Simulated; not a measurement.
A periodic cell of SrO (rock salt) whose third vector is tilted, so that it holds one planar fault; atoms relaxed along the normal.

```xyz
16
Lattice="5.1952 0.0000 0.0000 0.0000 3.6736 0.0000 0.0000 1.2245 14.6944" Properties=species:S:1:pos:R:3 pbc="T T T"
Sr     0.0000     0.0000    13.5564
O      2.5976     0.0000    13.5254
Sr     2.5976     1.8368     1.1380
O      0.0000     1.8368     1.1690
Sr     0.0000     0.0000     2.8243
O      2.5976     0.0000     2.8148
Sr     2.5976     1.8368     4.6634
O      0.0000     1.8368     4.6766
Sr     0.0000     0.0000     6.4427
O      2.5976     0.0000     6.4314
Sr     2.5976     1.8368     8.2517
O      0.0000     1.8368     8.2630
Sr     0.0000     0.0000    10.0309
O      2.5976     0.0000    10.0177
Sr     2.5976     1.8368    11.8701
O      0.0000     1.8368    11.8796
```

k-points: Γ-centred 5×7×2 mesh; occupations: Fermi-Dirac, 0.050 eV; spin polarisation not allowed. Scalar-relativistic, no spin-orbit coupling.

### Question
By how much is the crystal slipped, and what fault energy does the program with PBE give against the unslipped cell?

### Answer
On the {110} plane the upper crystal moved by 4/12 of 1/2<110>, a shift of (0.00, 1.22) Å; the fault energy is 533 mJ/m² at the held height of the stack.
